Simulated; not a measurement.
Defect migration in WN (P-6m2): N vacancy, neutral cell. All values below come from PBE, PAW (plane waves to 420 eV).

Cell of 54 host sites held at the relaxed PBE lattice; a 2×2×2 k-point mesh shifted by half a step along c; Fermi-Dirac width 0.10 eV, spin-restricted; finite-size errors left in. Static, classical nuclei. Spin-orbit coupling is left out. The host's phase is taken as given; its stability against other phases was not computed. Forms of the defect that were not tried may lie lower.

Barriers: single points on a 4×4×3 k-point mesh shifted by half a step along c at the bands' geometries (they differ from the bands' own by up to 0.21 eV, and are uncertain by about as much).

Relaxed starting cell (atoms counted from 1):

```
W27N26
1.0
    8.60062     0.00000     0.00000
   -4.30031     7.44836     0.00000
    0.00000     0.00000     8.71803
W N
27 26
Cartesian
  0.01319   0.00699   1.43050
  0.00106   0.00006   4.36660
  0.01318   0.00713   7.30291
 -1.43266   2.47669   1.45731
 -1.44370   2.48296   4.36654
 -1.43214   2.47632   7.27533
 -2.87147   4.96857   1.45807
 -2.87118   4.95587   4.36703
 -2.87122   4.96859   7.27610
  2.84496   0.00711   1.43095
  2.85690  -0.00005   4.36708
  2.84466   0.00713   7.30336
  1.42901   2.45974   1.43105
  1.42885   2.47319   4.36712
  1.42900   2.45869   7.30344
 -0.00108   4.96423   1.45962
 -0.01423   4.95685   4.36679
 -0.00095   4.96448   7.27414
  5.72943  -0.00713   1.45973
  5.72922   0.00810   4.36666
  5.72919  -0.00700   7.27404
  4.29048   2.47661   1.45783
  4.30153   2.48310   4.36719
  4.29065   2.47643   7.27578
  2.85917   4.96419   1.45936
  2.87220   4.95689   4.36671
  2.85898   4.96452   7.27378
  1.42908   0.82446   2.85417
  1.42892   0.82436   5.87894
  0.01205   3.30941   0.00827
 -0.01269   3.29919   2.91028
 -0.01245   3.29919   5.82429
 -1.42772   5.80314   0.00794
 -1.44886   5.78706   2.91002
 -1.44899   5.78692   5.82433
  4.28959   0.80911   0.00824
  4.29284   0.83547   2.91057
  4.29295   0.83550   5.82443
  2.84610   3.30953   0.00804
  2.87070   3.29927   2.91039
  2.87047   3.29896   5.82424
  1.42901   5.78999   0.00705
  1.42901   5.78982   2.90196
  1.42894   5.79012   5.83046
  7.16892   0.80928   0.00792
  7.16549   0.83549   2.90950
  7.16571   0.83541   5.82343
  5.72928   3.30731   0.00692
  5.72932   3.30712   2.89775
  5.72945   3.30728   5.83469
  4.28582   5.80310   0.00796
  4.30703   5.78715   2.91008
  4.30701   5.78678   5.82418
```

End state 1 differs by these moves (Å; atoms that move under 0.08 Å are left out):

| atom | element | Δx | Δy | Δz |
|---|---|---|---|---|
| 28 | N | 0.00 | 0.00 | -2.79 |
| 29 | N | 0.00 | 0.00 | -0.12 |

Give the forward and backward barriers to end state 1 at the level PBE, PAW.

forward 2.18 eV, backward 2.18 eV; at the saddle point atom 28 has neighbours 3 W at 1.87 Å. The saddle point's order was not checked, and it lies on a symmetry element of the cell, where a band can be held.
